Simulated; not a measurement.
# FeSi, pressure series

Start from FeSi (space group P2_13, No. 198; ferromagnetic).

```yaml
crystal:
  lattice:
    - [4.43130, 0.00000, 0.00000]
    - [0.00000, 4.43130, 0.00000]
    - [0.00000, 0.00000, 4.43130]
  atoms:
    - { symbol: Fe, position: [0.13908, 0.13908, 0.13908] }
    - { symbol: Fe, position: [0.63908, 0.36092, 0.86092] }
    - { symbol: Fe, position: [0.86092, 0.63908, 0.36092] }
    - { symbol: Fe, position: [0.36092, 0.86092, 0.63908] }
    - { symbol: Si, position: [0.84493, 0.84493, 0.84493] }
    - { symbol: Si, position: [0.34493, 0.65507, 0.15507] }
    - { symbol: Si, position: [0.15507, 0.34493, 0.65507] }
    - { symbol: Si, position: [0.65507, 0.15507, 0.34493] }
```

Cell and atoms are relaxed at each pressure.

All numbers come from Kohn–Sham DFT with the r2SCAN functional, run with PAW and 500 eV plane waves, scalar-relativistic without spin-orbit coupling.

Question: Only one of these has a band gap. Which?
(A) pressure 4.2 GPa
(B) pressure 45 GPa
(C) pressure 1.8 GPa
(D) pressure 9 GPa

Answer: B, pressure 45 GPa. Computed: pressure 9 GPa: zero; pressure 45 GPa: 0.32 eV; pressure 4.2 GPa: zero; pressure 1.8 GPa: zero

Real FeSi at ambient pressure is a narrow-gap semiconductor without magnetic order, so the ferromagnetic metal found here at low pressure is a result of these r2SCAN runs, not the behaviour of the material. A nonmagnetic state was not computed for comparison at the low pressures. Load acts through the strain it causes; cell and atoms are relaxed under it. No phonon test of stability was made. Competing high-pressure phases were not computed. At 45 GPa the starting moments vanish, and the gap is that of the nonmagnetic state; at 1.8 and 4.2 GPa each Fe keeps about 1.2 μB.
